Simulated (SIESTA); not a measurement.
```
Tc
1.0
    1.36315    -2.36104     0.00000
    1.36315     2.36104     0.00000
    0.00000     0.00000     4.36805
Tc
2
Direct
  0.33333   0.66667   0.26145
  0.66667   0.33333   0.75000
```

Level of theory: GGA PBEsol, numerical atomic orbitals DZP, PseudoDojo PBEsol standard norm-conserving potentials (rewritten from UPF to PSML) in SIESTA. The only SCF convergence criterion is a free-energy tolerance of 1.0E-12 eV, with at most 150 iterations.

The set-up and first iterations of a SIESTA log for Tc (P-3m1, 2 atoms in the cell):

```
reinit: Reading from file input.fdf

reinit: System Name: Tc
reinit: System Label: Tc

coor:   Atomic-coordinates input format  =     Cartesian coordinates
coor:                                          (in Angstroms)

siesta: Atomic coordinates (Bohr) and species
siesta:      2.57598   1.48725   2.15809  1        1
siesta:      2.57598  -1.48725   6.19081  1        2

siesta: System type = bulk

initatomlists: Number of atoms, orbitals, and projectors:      2    38    36

siesta: ******************** Simulation parameters ****************************
redata: Spin configuration                          = none
redata: Time-Reversal Symmetry                      = T
redata: Number of Atomic Species                    =        1
redata: Mesh Cutoff                                 =   300.0000 Ry
redata: Net charge of the system                    =     0.0000 |e|
redata: Min. number of SCF Iter                     =        0
   [... lines left out ...]
diag: Parallel block-size                           = 39
diag: Parallel distribution                         =     1 x     1
diag: Used triangular part                          = Lower
diag: Absolute tolerance                            =  0.100E-15
diag: Orthogonalization factor                      =  0.100E-05
diag: Memory factor                                 =  1.0000

superc: Internal auxiliary supercell:     7 x     7 x     5  =     245
superc: Number of atoms, orbitals, and projectors:    490   9310   8820

                        Single-point calculation

superc: Internal auxiliary supercell:     7 x     7 x     5  =     245
superc: Number of atoms, orbitals, and projectors:    490   9310   8820

outcell: Unit cell vectors (Ang):
        1.363150   -2.361045    0.000000
        1.363150    2.361045    0.000000
        0.000000    0.000000    4.368050

outcell: Cell vector modules (Ang)   :    2.726300    2.726300    4.368050
outcell: Cell angles (23,13,12) (deg):     90.0000     90.0000    120.0000
outcell: Cell volume (Ang**3)        :     28.1168
new_DM -- step:     1
Initializing Density Matrix...

Attempting to read DM from file... Failed...
DM filled with atomic data:

InitMesh: MESH = 30 x 30 x 48 = 43200
InitMesh: Mesh cutoff (required, used) =   300.000   333.741 Ry

stepf: Methfessel-Paxton step function
       Using Hermite-Gauss polynomials of order  0
        iscf     Eharris(eV)        E_KS(eV)     FreeEng(eV)     dDmax    Ef(eV) dHmax(eV)
   scf:    1    -4590.651453    -4612.898632    -4612.908560  1.289220 -5.153053  4.829614
   scf:    2    -4614.646006    -4613.826535    -4613.838428  0.107781 -5.532418  2.971316
   scf:    3    -4614.680004    -4614.396768    -4614.407287  0.165254 -6.171180  0.034933
   scf:    4    -4614.397457    -4614.397175    -4614.407650  0.002684 -6.161058  0.021642
   scf:    5    -4614.397262    -4614.397228    -4614.407736  0.001676 -6.162644  0.017151
```

Task: How does the run end?

Result: The run ended unconverged after 150 iterations. The energies had settled to all printed digits, but the extremely tight free-energy tolerance of 1.0E-12 eV was not met, so SIESTA stopped without a final result. The log goes on:

```
   [... 141 lines left out ...]
   scf:  147    -4614.397293    -4614.397293    -4614.407778  0.000022 -6.165903  0.000366
   scf:  148    -4614.397293    -4614.397293    -4614.407778  0.000018 -6.165903  0.000315
   scf:  149    -4614.397293    -4614.397293    -4614.407778  0.000017 -6.165903  0.000303
   scf:  150    -4614.397293    -4614.397293    -4614.407778  0.000017 -6.165903  0.000331
SCF_NOT_CONV: SCF did not converge in maximum number of steps (required).
SCF_NOT_CONV: SCF did not converge in maximum number of steps (required).
Geom step, scf iteration, dDmax, dHmax:    0   150      0.000017     0.000024
Geom step, scf iteration, dDmax, dHmax:    0   150      0.000017     0.000024

ABNORMAL_TERMINATION
ABNORMAL_TERMINATION
Stopping Program from Node:    0
Stopping Program from Node:    0
```

The starting cell has typed, rounded lattice constants, without a prior relaxation at this level. Its lattice was rescaled by up to half a per cent. One atom was moved a little off its site on purpose. Values carry the incompleteness of an atom-centred basis.

The run was DFT, GGA PBEsol, numerical atomic orbitals DZP, PseudoDojo PBEsol standard norm-conserving potentials (rewritten from UPF to PSML). Main settings of its input:

| setting | value |
|---|---|
| XC.functional | GGA |
| XC.authors | PBEsol |
| potentials | PseudoDojo PBEsol standard |
| PAO.BasisSize | DZP |
| PAO.EnergyShift | 0.01 Ry |
| MeshCutoff | 300 Ry |
| kgrid.MonkhorstPack | 6 6 4 |
| OccupationFunction | MP |
| OccupationMPOrder | 0 |
| ElectronicTemperature | 0.1 eV |
| MaxSCFIterations | 150 |
| SCF.Mixer.Method | Broyden |
| SCF.DM.Converge | false |
| SCF.H.Converge | false |
| SCF.FreeE.Converge | true |
| SCF.FreeE.Tolerance | 1.0E-12 eV |
